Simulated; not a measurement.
FeHO₂ (space group Pmn2_1, No. 31; ferromagnetic; a cell from a computed database, its experimental status unchecked)

```
FeHO2
1.0
    2.77414     0.00000     0.00000
    0.00000     4.20453     0.00000
    0.00000     0.00000     4.68597
Fe H O
2 2 4
Direct
  0.50000   0.73781   0.50959
  0.00000   0.26219   0.00959
  0.50000   0.78348   0.99846
  0.00000   0.21652   0.49846
  0.50000   0.98692   0.86090
  0.00000   0.01308   0.36090
  0.50000   0.51150   0.16285
  0.00000   0.48850   0.66285
```

Calculations: PBEsol, without spin-orbit coupling. k-mesh 15×10×9 (Γ-centred); smearing 0.05 eV (Fermi–Dirac).

The volume per atom is 6.83 Å³, the density is 5.40 g/cm³ and the band gap is zero. The magnetic state is ferromagnetic with low-spin iron (about 0.83 μB per Fe) and the total energy is -1396.484 eV/atom (σ→0; compares only within this code and set-up).

No phonon test of stability was made. No Hubbard U is applied and the result is for ferromagnetic order only, though the two Fe atoms of this cell could also be set antiparallel. The relaxation started from moments of 4 μB per Fe at 8.65 Å³ per atom and collapsed to low spin. At ambient pressure FeOOH is a high-spin antiferromagnetic insulator, so the small volume, the small moments and the zero gap here don't describe the real material.
